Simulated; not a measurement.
Start from TlBr in the CsCl type structure (space group Pm-3m, No. 221; a = 3.9145 Å).

The other end (x = 1) is SbBr in the CsCl type structure (space group Pm-3m, No. 221; a hypothetical phase, not in the database extracts checked): 25.30 Å³/atom, gap zero; this end may not be an ambient phase.

Calculations: PBEsol, no spin-orbit coupling, earlier PAW set.

Sb replaces a fraction x of Tl; each row is one arrangement (x, atoms in the cell, starting space group or random), fully relaxed.

One change was made to it. Results:

```tsv
quantity	base	after
mixing energy (to 0.01 eV only: unlike meshes or grids) (against an end that may be hypothetical)	–	+0.05 eV/atom
shortest interatomic distance	3.390 Å	3.248 Å
band gap	1.59 eV	zero
```

Task: What was done to the base?
A) x(Sb) = 0.75, 8 atoms, P4/mmm (arrangement B)
B) x(Sb) = 0.5, 8 atoms, Cmcm
C) x(Sb) = 0.75, 8 atoms, I4/mmm

Result: A, x(Sb) = 0.75, 8 atoms, P4/mmm (arrangement B). For comparison, the mixing energy in the other runs: x(Sb) = 0.5, 8 atoms, Cmcm gives -0.10 eV/atom; x(Sb) = 0.75, 8 atoms, I4/mmm gives -0.13 eV/atom.

Each cell is one ordered arrangement of few atoms, which overstates ordering effects compared with a random alloy. With Tl present, leaving out spin-orbit coupling can change the band edges. No phonon test of stability was made. All final runs are without spin polarisation.
